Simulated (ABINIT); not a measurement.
Worked example: self-consistent single point of a single layer of Te₂Mo (P-6m2, 3 atoms in the cell, vacuum along c) in ABINIT.

Method: LDA (PW92), norm-conserving pseudopotentials (PseudoDojo nc-sr-04 LDA standard) (plane waves; ABINIT).

The change in words: lattice scaled by 0.98. Reference geometry:
```
Te2Mo
1.0
    3.51715     0.00000     0.00000
   -1.75858     3.04594     0.00000
    0.00000     0.00000    17.31202
Te Mo
2 1
Cartesian
  0.00000   2.03063  15.54377
  0.00000   2.03063   1.76825
  0.00000   0.00000   0.00000
```

Reference input (self-consistent single point, DFT, LDA (PW92), plane waves, norm-conserving pseudopotentials (PseudoDojo nc-sr-04 LDA standard)): pseudos = [Te.upf, Mo.upf]; ecut = 41 Ha; occopt = 1; ngkpt = 6 6 1; nshiftk = 1; shiftk = 0 0 0; potentials = PseudoDojo nc-sr-04 LDA standard; nband = 25; kptopt = 1; nstep = 100; tolvrs = 1e-12. This run's input differs from it in these lines:

```diff
@@ -3,6 +3,6 @@
 pseudos "Te.upf, Mo.upf"
-acell 6.6464530946 6.6464530946 32.7149745743
+acell 6.5135238988 6.5135238988 32.0606758009
 rprim
-         1.0000000000    0.0000000374    0.0000000000
-        -0.5000000324    0.8660253851    0.0000000000
+         1.0000000000   -0.0000000276    0.0000000000
+        -0.4999999761    0.8660254176    0.0000000000
          0.0000000000    0.0000000000    1.0000000000
@@ -13,4 +13,4 @@
 xcart
-        -0.0000001434    3.8373314833   29.3734670713
-        -0.0000001434    3.8373314833    3.3415075030
+         0.0000001038    3.7605847764   28.7859983746
+         0.0000001038    3.7605847764    3.2746774263
          0.0000000000    0.0000000000    0.0000000000
```

Log, with long lists cut:

```
--- !BeginCycle
solver: {iscf: 7, nstep: 100, nline: 4, wfoptalg: 0, }
tolerances: {tolvrs: 1.00E-12, }
...

     iter   Etot(hartree)      deltaE(h)  residm     vres2
 ETOT  1  -275.43537806824    -2.754E+02 1.331E+00 7.502E+04
 ETOT  2  -277.41545337176    -1.980E+00 4.253E-02 6.392E+04
 ETOT  3  -279.41881584133    -2.003E+00 7.571E-03 6.202E+03
 ETOT  4  -279.46577695940    -4.696E-02 6.910E-03 3.982E+03
 ETOT  5  -279.49099916519    -2.522E-02 3.660E-03 2.162E+03
   [... 19 lines left out ...]
 ETOT 25  -279.51372616306     2.098E-11 1.754E-06 4.030E-10
 ETOT 26  -279.51372616322    -1.620E-10 2.340E-06 2.562E-11
 ETOT 27  -279.51372616309     1.335E-10 7.521E-07 1.194E-12
 ETOT 28  -279.51372616315    -5.576E-11 1.003E-06 1.015E-13
 At SCF step   28       vres2   =  1.01E-13 < tolvrs=  1.00E-12 =>converged.

 Cartesian components of stress tensor (hartree/bohr^3)
  sigma(1 1)= -6.08089805E-05  sigma(3 2)=  0.00000000E+00
  sigma(2 2)= -6.08089806E-05  sigma(3 1)=  0.00000000E+00
  sigma(3 3)= -1.21363574E-04  sigma(2 1)=  7.61176375E-15

 ----iterations are completed or convergence reached----

 reduced coordinates (array xred) for    3 atoms
       0.333333333333      0.666666666667      0.897860000000
       0.333333333333      0.666666666667      0.102140000000
       0.000000000000      0.000000000000      0.000000000000
 cartesian forces (eV/Angstrom) at end:
    1     -0.00000000000000    -0.00000000000000    -1.12600183768559
    2     -0.00000000000000    -0.00000000000000     1.12600183768559
   [... lines left out ...]
 Fermi (or HOMO) energy (hartree) =   0.00673   Average Vxc (hartree)=  -0.19699
   [... lines left out ...]
total_energy        : -2.79513726163145E+02
total_energy_eV     : -7.60595529676427E+03
band_energy         : -4.13699808639574E+01
...

-Cartesian components of stress tensor (GPa)         [Pressure=  2.3829E+00 GPa]
- sigma(1 1)= -1.78906167E+00  sigma(3 2)=  0.00000000E+00
- sigma(2 2)= -1.78906167E+00  sigma(3 1)=  0.00000000E+00
- sigma(3 3)= -3.57063901E+00  sigma(2 1)=  2.23945783E-10

 Calculation completed.
```

The run converged in 28 iterations. Against the reference run the free energy goes up by 20.6 meV/atom, the pressure goes from -0.44 to 2.38 GPa, the largest force goes from 0.112 to 1.126 eV/Å and the gap on the mesh goes from 1.100 to 1.203 eV. The pressures are averaged over the whole cell, vacuum included, so their size depends on the chosen cell height and isn't that of a bulk crystal.

The starting cell comes from a database of computed structures (which also holds hypothetical and non-ambient phases and stackings), without a prior relaxation at this level. Its lattice was rescaled by a random factor within 2.5 % of one. For this run, on top of that: lattice scaled by 0.98. Spin-orbit coupling is off. Forces in this geometry exceed 1 eV/Å.

Cost on one core of a shared machine: roughly 5 min.
